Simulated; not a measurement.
A periodic model of molten Ti14Si10N28: The frame is taken from the liquid, at a set temperature of 3300 K (mean kinetic temperature of the stretch 3294 K), run with the CHGNet potential and a short-range wall. N atoms were pushed apart under 1.9 Å during the dynamics, to hinder bonds among them. The volume is set by the preparation, not predicted. It is a model cell: composition and starting density were chosen by hand, and all elements were melted together. Formal charges leave 12 electrons over. Levels lie close to the Fermi energy in this frame, and no moments were tried. The stretch lasted under a few ps.

```
CELL_PARAMETERS angstrom
      8.44445     0.00000     0.00000
      0.00000     8.44445     0.00000
      0.00000     0.00000     8.44445
ATOMIC_POSITIONS crystal
  Ti 0.69721 0.93983 0.94576
  Ti 0.42318 0.73926 0.16212
  Ti 0.98753 0.92581 0.69751
  Ti 0.75961 0.99012 0.25549
  Ti 0.92926 0.19869 0.97030
  Ti 0.52306 0.35621 0.26445
  Ti 0.89035 0.54814 0.56880
  Ti 0.54742 0.53547 0.54726
  Ti 0.68374 0.21092 0.59892
  Ti 0.46789 0.48970 0.85315
  Ti 0.12592 0.81468 0.00688
  Ti 0.14799 0.04813 0.31014
  Ti 0.43787 0.85430 0.78535
  Ti 0.25468 0.71771 0.45827
  Si 0.20450 0.35636 0.21903
  Si 0.57866 0.22419 0.92373
  Si 0.12691 0.55595 0.77254
  Si 0.99810 0.19168 0.59653
  Si 0.87633 0.58775 0.92144
  Si 0.78223 0.64790 0.22244
  Si 0.32241 0.09043 0.55897
  Si 0.62907 0.85371 0.48753
  Si 0.86887 0.34456 0.27331
  Si 0.24538 0.14662 0.87055
  N  0.06167 0.37762 0.37797
  N  0.64469 0.11057 0.37555
  N  0.63469 0.81562 0.15749
  N  0.58103 0.32948 0.73637
  N  0.10268 0.00959 0.91592
  N  0.92463 0.72842 0.08564
  N  0.54163 0.37826 0.04512
  N  0.70924 0.89771 0.70427
  N  0.98297 0.69686 0.73007
  N  0.21828 0.82327 0.24920
  N  0.27947 0.56053 0.63998
  N  0.34056 0.52094 0.27130
  N  0.04036 0.05507 0.48655
  N  0.46877 0.03710 0.85907
  N  0.59385 0.64455 0.80299
  N  0.28307 0.91022 0.63652
  N  0.86203 0.11908 0.76246
  N  0.20349 0.23631 0.69612
  N  0.77816 0.49281 0.11400
  N  0.71885 0.12697 0.01462
  N  0.46106 0.76648 0.44457
  N  0.69452 0.40223 0.40997
  N  0.94653 0.42780 0.80186
  N  0.91577 0.17037 0.21679
  N  0.35096 0.74620 0.96437
  N  0.32651 0.21637 0.41340
  N  0.77924 0.73130 0.41045
  N  0.18117 0.33992 0.99133
```

The numbers are results of PBE, scalar-relativistic without spin-orbit coupling (plane waves to 420 eV, PAW), not measurements. Sampling: a 2×2×2 shifted mesh; Fermi-Dirac width 0.1 eV; no spin polarisation.

What static pressure (without the ions' kinetic part) does the frame have on this sampling and cutoff?

4.22 GPa

Give the DFT forces beside those of the CHGNet potential, and the mean absolute difference of the components.


```csv
atom,Fx,Fy,Fz,Fx CHGNet,Fy CHGNet,Fz CHGNet
Ti1,0.04,-7.07,-3.77,-0.28,-6.28,-3.37
Ti2,-1.22,-1.71,3.16,-0.42,-1.51,3.17
Ti3,-0.63,-0.95,0.33,-0.31,0.22,0.17
Ti4,2.39,0.58,-0.50,2.08,0.13,-0.92
Ti5,3.18,0.98,-1.34,2.81,1.24,-0.58
Ti6,-1.95,-0.84,0.40,-2.38,-0.79,0.90
Ti7,-0.66,-1.09,-0.53,0.17,-0.94,-1.14
Ti8,-1.27,1.11,1.00,-0.65,1.14,0.70
Ti9,2.49,-2.87,-2.29,2.39,-2.58,-2.30
Ti10,-3.71,0.99,0.79,-3.36,0.64,1.08
Ti11,0.65,-2.66,2.47,0.04,-1.37,2.11
Ti12,0.87,0.89,-3.43,1.32,1.00,-2.67
Ti13,0.77,-6.48,-2.92,1.07,-6.42,-3.27
Ti14,-0.19,-0.61,0.73,-1.20,-0.77,0.85
Si15,0.39,1.41,0.46,0.48,1.30,0.36
Si16,-2.46,0.36,-1.82,-2.01,0.28,-1.67
Si17,1.22,-1.85,0.87,0.33,-2.20,0.07
Si18,-0.48,9.46,5.34,-0.04,6.02,4.48
Si19,-1.00,0.22,0.78,-1.86,-0.19,0.58
Si20,-0.46,6.16,0.39,-0.46,5.76,0.66
Si21,-0.67,1.96,2.86,-0.96,1.66,2.98
Si22,2.41,1.53,3.35,2.30,1.33,2.59
Si23,0.03,4.51,2.62,0.10,3.89,1.61
Si24,-0.20,2.37,1.41,-0.19,2.29,0.89
N25,-2.75,1.74,-1.42,-3.03,1.54,-0.69
N26,-1.26,-1.03,1.82,-1.87,-0.68,1.90
N27,0.90,0.16,-1.33,0.74,-0.20,-1.19
N28,-1.47,0.62,1.33,-1.33,1.00,1.11
N29,-0.62,1.31,0.18,-0.71,0.49,-0.01
N30,0.22,0.93,-1.64,1.38,1.20,-1.62
N31,-1.87,-1.07,-1.18,-1.32,-0.65,-0.58
N32,-1.57,0.10,-3.44,-0.88,0.23,-2.07
N33,-0.61,2.04,0.56,-0.24,1.37,0.80
N34,-1.03,2.06,-1.19,-1.08,1.72,-0.53
N35,1.38,0.01,0.55,1.09,-0.02,0.26
N36,1.18,-1.03,-0.18,0.89,-0.84,-0.16
N37,-0.52,-7.04,-1.32,-0.80,-5.80,-0.30
N38,-0.12,7.90,3.92,0.10,7.84,4.15
N39,2.14,0.76,-0.82,1.90,0.42,-1.26
N40,-2.39,-0.79,-1.27,-2.38,-0.76,-1.31
N41,1.36,0.92,-2.21,0.71,1.27,-2.22
N42,-0.16,-2.25,-1.84,-0.01,-2.34,-1.40
N43,1.92,-5.48,-0.33,1.32,-4.73,-0.92
N44,0.50,2.71,3.36,0.69,2.64,3.24
N45,1.10,-1.40,-0.14,1.96,-1.43,-0.23
N46,2.23,-0.16,0.72,1.69,0.80,1.21
N47,-0.55,-0.13,0.74,0.00,0.74,0.22
N48,1.25,-3.96,-2.20,1.84,-3.89,-2.15
N49,-1.67,-0.85,-1.08,-1.90,-0.91,-1.46
N50,1.06,0.09,-4.49,0.37,0.17,-5.20
N51,1.31,-0.69,0.59,1.11,-0.95,0.91
N52,0.50,-1.89,1.97,0.75,-2.06,2.21
```
(forces in eV/Å)
Mean absolute difference 0.398 eV/Å against an r.m.s. DFT component of 2.28 eV/Å.
